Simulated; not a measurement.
Nb2O5 with two functionals, isotropic strain −0.98 %

The reference is Nb2O5 (space group C2/m, No. 12; a = 12.973 Å, b = 3.844 Å, c = 4.029 Å, α = γ = 90.00°, β = 90.64°; a cell from a computed database, its experimental status unchecked).

(Cell as relaxed with PBE.)

Levels (PAW, earlier PAW set): PBE (420 eV, spin-orbit coupling left out); PBEsol (420 eV, no spin-orbit coupling).

Each level relaxes its own structure.

```csv
base,PBE,PBEsol
volume per atom,14.35 Å³,13.90 Å³
band gap,2.35 eV,2.19 eV
```

One thing is altered: the cell is scaled by 0.9902 in all directions, atoms relaxed at fixed cell.

| quantity | PBE | PBEsol |
|---|---|---|
| band gap | 2.33 eV | [?] |
| smallest direct gap | 2.99 eV | [?] |
| pressure (mean of the normal stresses, compression positive) | 4.58 GPa | [?] |
| shift of the gap caused by the change | -0.03 eV | [?] |
| energy relative to the base (free energy F) | +5.8 meV/atom | [?] |

**Question.** Predict the PBEsol column.

**Answer.** 
- band gap, PBEsol: 2.16 eV
- smallest direct gap, PBEsol: 2.90 eV
- pressure (mean of the normal stresses, compression positive), PBEsol: 5.26 GPa
- shift of the gap caused by the change, PBEsol: -0.02 eV
- energy relative to the base (free energy F), PBEsol: +6.4 meV/atom

PBE's band gap lies 0.162 eV above PBEsol's; PBE's smallest direct gap lies 0.09 eV above PBEsol's; PBE's pressure lies 0.68 GPa below PBEsol's; PBE's energy relative to the base lies 0.6 meV/atom below PBEsol's. Neither level is exact; PBEsol is the comparison here, not a measurement.

No phonon test of stability was made.
